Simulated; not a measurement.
Hf on the Al site + N vacancy (Hf_Al+V_N) in wurtzite AlN (the name describes the start): one set of geometries, relaxed with PBE, evaluated (PAW, plane waves to 420 eV, 500 eV under r2SCAN) with PBE, r2SCAN.

Cell and caveats: 96-site cell; 2×2×2 shifted k-points; start: the Al site; N 1.90 Å away; charged states image-corrected; no spin–orbit coupling; corrections reach 1.4 eV, so highly charged states may be off by several tenths; relaxed from one start, so a lower configuration may exist; flagged in the runs: a host whose relaxation on this sampling wasn't shown to rest.

```
quantity                                                                     PBE      r2SCAN
--------------------------------------------------------------------------  ----  ----------
host gap (eV)                                                               4.03  (withheld)
ε(+2/+1) above the VBM (eV)                                                 2.00  (withheld)
ε(+1/0) above the VBM (eV)                                                  2.50  (withheld)
ε(0/−1) above the VBM (eV)                                                  3.29  (withheld)
largest moment on one atom at charge +1 (μB)                                0.10  (withheld)
neutral formation energy against fcc Al, hcp Hf, N2 molecule in a box (eV)  5.97  (withheld)
largest moment on one atom at charge 0 (μB)                                 0.20  (withheld)
largest moment on one atom at charge −1 (μB)                                0.09  (withheld)
```

Q: Given the lower rungs, what does r2SCAN give?

A: 
- host gap (eV), r2SCAN: 4.67
- ε(+2/+1) above the VBM (eV), r2SCAN: 2.23
- ε(+1/0) above the VBM (eV), r2SCAN: 2.73
- ε(0/−1) above the VBM (eV), r2SCAN: 3.72
- largest moment on one atom at charge +1 (μB), r2SCAN: 0.10
- neutral formation energy against fcc Al, hcp Hf, N2 molecule in a box (eV), r2SCAN: 6.48
- largest moment on one atom at charge 0 (μB), r2SCAN: 0.21
- largest moment on one atom at charge −1 (μB), r2SCAN: 0.10

The program is a quantum-chemistry and plane-wave code.
